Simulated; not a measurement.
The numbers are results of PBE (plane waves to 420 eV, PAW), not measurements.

Plane-averaged electrostatic potential energy along the normal, in eV from the Fermi level, for a constructed model of the (111) surface of fcc Pd, p(2x2) layer of Pb, one a cell, on the site that continues the host's stacking (bottom of the slab: a bare face, its two planes held):

```tsv
z (Å)	V (eV)
3.61	5.22
3.89	5.22
4.17	5.22
4.44	5.22
4.72	5.21
5.00	5.21
5.28	5.19
5.56	5.16
5.83	5.10
6.11	4.96
6.39	4.66
6.67	4.02
6.94	2.62
7.22	-0.95
7.50	-7.79
7.78	-14.60
8.06	-17.89
8.33	-14.75
8.61	-8.00
8.89	-1.37
9.17	1.21
9.44	-0.49
9.72	-6.63
10.00	-13.58
10.28	-17.83
10.56	-15.96
10.83	-9.68
11.11	-2.77
11.39	0.84
11.67	0.01
11.94	-5.44
12.22	-12.48
12.50	-17.48
12.78	-16.74
13.06	-10.94
13.33	-3.89
13.61	0.60
13.89	0.55
14.17	-4.07
14.44	-11.13
14.72	-16.84
15.00	-17.38
15.28	-12.25
15.56	-5.19
15.83	0.18
16.11	0.96
16.39	-2.59
16.67	-9.49
16.94	-15.82
17.22	-17.82
17.50	-13.66
17.78	-6.75
18.06	-0.59
18.33	1.26
18.61	-0.84
18.89	-7.17
19.17	-14.04
19.44	-17.89
19.72	-15.51
20.00	-9.08
20.28	-2.34
20.56	1.00
20.83	0.55
21.11	-0.96
21.39	-1.81
21.67	-2.05
21.94	-1.80
22.22	-0.60
22.50	1.46
22.78	2.77
23.06	3.29
23.33	3.55
23.61	3.69
23.89	3.75
24.17	3.79
24.44	3.80
24.72	3.81
25.00	3.82
25.28	3.82
25.56	3.82
25.83	3.82
26.11	3.82
```

Slab: 25 atoms, 13.9 Å thick at the start; k 8x8x1, smearing 0.1 eV, dipole-corrected; 8 atoms held, the rest relaxed; held to the start's symmetry, so lower structures may exist; no spin, no spin-orbit, no U. It is one candidate, not shown to be the stable structure of the face.

### Question
The surface cell has an area of 26.94 Å². What dipole along the normal does the step between the two vacuum levels imply?

### Answer
the top vacuum level lies 1.40 eV below the bottom one; p = −ε₀ A ΔV (ε₀ = 0.005526 e/(V·Å)) gives 0.21 e·Å a cell.
